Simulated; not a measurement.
```
CELL_PARAMETERS angstrom
      0.00000     2.88111     2.88111
      2.91222     0.00000     2.88111
      2.91222     2.88111     0.00000
ATOMIC_POSITIONS crystal
  Ge 0.50000 0.50000 0.50000
  Ge 0.75000 0.75000 0.75000
```

No spin polarisation.

Level of theory: PBE (PAW, no spin-orbit coupling), earlier PAW set. Γ-centred 14×14×14 mesh, Fermi–Dirac width 0.05 eV.

Question: Predict the band gap, pressure and space group.

Answer: 
* **Band gap**: zero
* **Pressure (mean of the normal stresses, compression positive)**: -0.6 GPa
* **Space group**: I4_1/amd (No. 141)

The cells carry an imposed strain or load. Stability against distortions was not tested. The cell was made from Ge in the diamond structure (space group Fd-3m, No. 227) by this change: uniaxial strain ε_xx = +1.08 %. A zero or small gap of Ge can be the functional's error rather than a property of the material.
